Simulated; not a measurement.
A structure of (SiC)4/(AlN)2 wurtzite (10-10) superlattice on AlN (SiC held in this type, which need not be the stable form) off equilibrium:

```xyz
24
Lattice="3.1302 0.0000 0.0000 0.0000 5.0182 0.0000 0.0000 0.0000 16.1152" Properties=species:S:1:pos:R:3 pbc="T T T"
Si     0.0000     0.0000     0.0000
C      0.0000     1.8868     0.0000
Si     1.5651     2.5091     0.8911
C      1.5651     4.3959     0.8911
Si     1.5651     0.0000     2.6734
C      1.5651     1.8868     2.6734
Si     0.0000     2.5091     3.5645
C      0.0000     4.3959     3.5645
Si     0.0000     0.0000     5.3467
C      0.0000     1.8868     5.3467
Si     1.5651     2.5091     6.2378
C      1.5651     4.3959     6.2378
Si     1.5651     0.0000     8.0200
C      1.5651     1.8868     8.0200
Si     0.0000     2.5091     8.9112
C      0.0000     4.3959     8.9112
Al     0.0000     0.0000    10.7059
N      0.0000     1.8868    10.7059
Al     1.5651     2.5091    11.6095
N      1.5651     4.3959    11.6095
Al     1.5651     0.0000    13.4168
N      1.5651     1.8868    13.4168
Al     0.0000     2.5091    14.3204
N      0.0000     4.3959    14.3204
```

These are PBE (plane waves to 420 eV, PAW) values and carry that method's errors. Spin–orbit coupling is left out. Its k-point mesh 8×5×2, Fermi–Dirac width 0.01 eV.

Task: What forces act on the atoms (eV/Å, in the order given), and what is the pressure?

Result: 
| atom | Fx | Fy | Fz |
|---|---|---|---|
| Si1 | 0.000 | 0.173 | -0.388 |
| C2 | 0.000 | -0.503 | 1.376 |
| Si3 | 0.000 | -0.642 | -0.365 |
| C4 | 0.000 | -0.007 | -0.716 |
| Si5 | 0.000 | 0.050 | 0.223 |
| C6 | 0.000 | 0.196 | 0.328 |
| Si7 | 0.000 | -0.204 | -0.149 |
| C8 | 0.000 | 0.132 | -0.277 |
| Si9 | 0.000 | -0.204 | 0.149 |
| C10 | 0.000 | 0.132 | 0.277 |
| Si11 | 0.000 | 0.050 | -0.223 |
| C12 | 0.000 | 0.196 | -0.328 |
| Si13 | 0.000 | -0.642 | 0.365 |
| C14 | 0.000 | -0.007 | 0.716 |
| Si15 | 0.000 | 0.173 | 0.388 |
| C16 | 0.000 | -0.503 | -1.376 |
| Al17 | 0.000 | -0.353 | 0.772 |
| N18 | 0.000 | 0.865 | -1.051 |
| Al19 | 0.000 | -0.067 | 0.215 |
| N20 | 0.000 | 0.360 | 0.656 |
| Al21 | 0.000 | -0.067 | -0.215 |
| N22 | 0.000 | 0.360 | -0.656 |
| Al23 | 0.000 | -0.353 | -0.772 |
| N24 | 0.000 | 0.865 | 1.051 |

Pressure: 0.32 GPa.
